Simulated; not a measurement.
Functionals compared on the (10-12) surface of hexagonal (lonsdaleite) Si in its 1x1 cell, outermost plane spacing 0.58 Å in the ideal cut (in the relaxation 2 Si–Si bonds formed), in the program (plane waves, PAW). The structure was relaxed with PBE; the other rows are single points on it, each with its references at the same level. Cutoff 420 eV (500 eV for r2SCAN).

Model: 20-atom slab, 10.6 Å thick at the start, 7x3x1 mesh, Fermi-Dirac 0.025 eV, dipole correction, all atoms relaxed; start symmetry kept, larger cells not searched; no spin (no spin-polarised run to compare, though such a face may carry moments), no spin-orbit, no U. The slab shows no gap over 0.04 eV on its mesh. These notes are the PBE run's.

| functional | surface energy (J/m²) | work function of the top face (eV) | rough cost of the single point |
|---|---|---|---|
| PBE | 1.46 | 4.75 | – |
| LDA | 1.63 | 4.91 | roughly 29 core-seconds |
| PBEsol | 1.55 | 4.77 | very roughly 30 core-seconds |
| RPBE | 1.37 | 4.69 | about 30 core-seconds (a rough figure) |
| r2SCAN | 1.69 | 4.87 | about 60 core-seconds (a rough figure) |

The program is a quantum-chemistry and plane-wave code.
